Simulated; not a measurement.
The reference is TiSe2 in the CdI2 type structure (space group P-3m1, No. 164; a = 3.543 Å, c = 6.075 Å; layered, stacked along the Cartesian z axis).

Computed with r2SCAN+rVV10, PAW, 500 eV (no spin-orbit coupling).

Base values:

```
Quantity                        Result
-----------------------------  -------
Shortest interatomic distance  2.549 Å
In-plane lattice parameter a   3.543 Å
```

The change: a free-standing slab of 4 layers (12 atoms, 3 a layer) is cut normal to the stacking axis, with 15 Å of vacuum and the in-plane cell relaxed.

**Question.** How does this affect the shortest interatomic distance?

**Answer.** The shortest interatomic distance drops by 0.002 Å (2.549 Å → 2.547 Å).

**Question.** How does this affect the excess energy per area of both faces?

**Answer.** The excess energy per area of both faces (slab less bulk energy over the cell's area: twice a surface energy) comes out as 0.4 J/m² (uncertain by up to 0.2 J/m²).

**Question.** Estimate the effect on the thickness between the outermost nuclei.

**Answer.** The thickness between the outermost nuclei comes out as 21.32 Å.

**Question.** What does the calculation give for the in-plane lattice parameter a after the change?

**Answer.** The in-plane lattice parameter a is nearly the same (3.543 Å against 3.542 Å).

The excess energy carries the mismatch between the slab's and the bulk's meshes. Whether these cells are dynamically stable was not tested. All final runs are without spin polarisation.
